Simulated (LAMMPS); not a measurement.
LAMMPS 22 Jul 2025, classical MD, BKS: SiO2, 24000 atoms.

```text
units metal
atom_style charge
read_data unit.data
replicate 10 10 10
pair_style buck/coul/long 10.0
pair_coeff 1 1 0.0 1.0 0.0
pair_coeff 1 2 18003.7572 0.205205 133.5381
pair_coeff 2 2 1388.7730 0.362319 175.0
kspace_style pppm 0.0001
velocity all create 3000 4928 dist gaussian loop geom
fix 1 all nve
fix 2 all langevin 1500 1500 0.04 9876 zero yes
timestep 0.001
thermo 100
run 300
reset_timestep 0
write_restart start.rst
```

```text
read_restart start.rst
pair_style buck/coul/long 10.0
pair_coeff 1 1 0.0 1.0 0.0
pair_coeff 1 2 18003.7572 0.205205 133.5381
pair_coeff 2 2 1388.7730 0.362319 175.0
kspace_style pppm 0.0001
neighbor 2.0 bin
neigh_modify every 1 delay 0 check no
fix 1 all nve
timestep 0.001
thermo_style custom step temp pe etotal press
thermo_modify format float %.10g
thermo 100
group probe id 1:48
dump probe probe custom 1000000 forces.txt id fx fy fz
dump_modify probe sort id format float %.8g
run 500
```

```bash
# ahead of the timed run: OMP_NUM_THREADS=1 mpirun -np 48 lmp -in in.warm -log none -nocite
OMP_NUM_THREADS=1 mpirun -np 32 lmp -in in.lmp -log log.lammps -nocite
```

Machine: one whole node, Arm Neoverse V2, 96 cores on 1 socket, no SMT, 1 L3 cache group.

On 32 ranks this takes 3.6 s. Each time is the median wall time of two to five repeats, run one at a time on the otherwise empty machine; start-up is included. Unless noted, each process is bound to its own block of adjacent cores. The times hold for this build (PyPI wheel: MPICH, OPENMP and OPT packages). Scratch files lie in a memory file system. A preparatory run goes ahead and isn't timed.

Make this run faster without changing its result beyond 1.0 meV/atom in energy, 10 meV/Å in forces on 48 atoms, 0.20 meV an atom in drift of the total energy. Keep to 32 cores.

Several could match; the one computed here: going from neigh_modify = every 1 delay 0 check no to neigh_modify = every 10 delay 0 check yes, one of the fastest of the measured ones that keep the result.

```diff
-neigh_modify every 1 delay 0 check no
+neigh_modify every 10 delay 0 check yes
```

Time: 3.6 s to 2.1 s (1.7× as fast). Rebuilds go from 500 to 13, Neigh from 1.4 to 0.037 s and Pair from 1.1 to 1.1 s. These two results differ by: energy equal as printed, forces on 48 atoms equal as printed (written at step 0 only, so they don't test the later rebuilds), drift of the total energy under 0.001 meV an atom. Others tried: neigh_modify = every 1 delay 0 check yes (2.1 s); neigh_modify = every 1 delay 10 check yes (2.1 s).
